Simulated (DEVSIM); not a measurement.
Device: abrupt In0.49Ga0.51P p-n junction, at 300 K.

```
layer (left to right)       material  thickness (μm)  Nd (cm⁻³)  Na (cm⁻³)  τn (s)  τp (s)
---------------------  -------------  --------------  ---------  ---------  ------  ------
1                      In0.49Ga0.51P            2.60          -     1.2e15  2.7e-8  2.7e-8
2                      In0.49Ga0.51P           0.990     2.1e16          -  2.7e-8  2.7e-8
```

Left contact: ohmic. Right contact: ohmic. Voltage is applied to the left contact. Recombination: SRH at mid-gap, radiative, Auger. Mobility is constant in doping.

The device is made up for the run: typed textbook-type constants, with dimensions and the other settings drawn at random. Values at 300 K.

| parameter | In0.49Ga0.51P |
|---|---|
| gap (eV) | 1.89 |
| affinity (eV) | 4 |
| permittivity | 11.8 |
| Nc (cm⁻³) | 9e17 |
| Nv (cm⁻³) | 1.3e19 |
| μn (cm²/Vs) | 1500 |
| μp (cm²/Vs) | 80 |
| B (cm³/s) | 1e-10 |
| Cn (cm⁶/s) | 3e-30 |
| Cp (cm⁶/s) | 3e-30 |

Model (solved in DEVSIM): 1D drift-diffusion, Boltzmann statistics, complete ionisation; no tunnelling, impact ionisation, image-force lowering or self-heating.

**Question.** Tabulate band edges, carrier densities and field at zero bias.

**Answer.** Energies count from the Fermi level of the right contact; mesh points crowd at the junctions.

```tsv
x (μm)	Ec (eV)	Ev (eV)	n (cm⁻³)	p (cm⁻³)	field (V/cm)
0.000	1.650	-0.240	< 1e2	1.2e15	≈ 0
0.02015	1.650	-0.240	< 1e2	1.2e15	≈ 0
0.06023	1.650	-0.240	< 1e2	1.2e15	≈ 0
0.1300	1.650	-0.240	< 1e2	1.2e15	≈ 0
0.3337	1.650	-0.240	< 1e2	1.2e15	≈ 0
0.6553	1.650	-0.240	< 1e2	1.2e15	≈ 0
1.215	1.645	-0.245	< 1e2	9.9e14	-420
2.006	1.238	-0.653	< 1e2	1.4e8	-12000
2.285	0.832	-1.058	9400	< 1e2	-17000
2.446	0.534	-1.356	9.5e8	< 1e2	-20000
2.526	0.367	-1.523	6.2e11	< 1e2	-22000
2.582	0.244	-1.646	7.2e13	< 1e2	-23000
2.601	0.201	-1.689	3.8e14	< 1e2	-22000
2.624	0.158	-1.732	2.0e15	< 1e2	-16000
2.681	0.108	-1.782	1.4e16	< 1e2	-3700
2.772	0.098	-1.792	2.1e16	< 1e2	-170
2.928	0.097	-1.793	2.1e16	< 1e2	≈ 0
3.203	0.097	-1.793	2.1e16	< 1e2	≈ 0
3.426	0.097	-1.793	2.1e16	< 1e2	≈ 0
3.513	0.097	-1.793	2.1e16	< 1e2	≈ 0
3.558	0.097	-1.793	2.1e16	< 1e2	≈ 0
3.590	0.097	-1.793	2.1e16	< 1e2	≈ 0
```
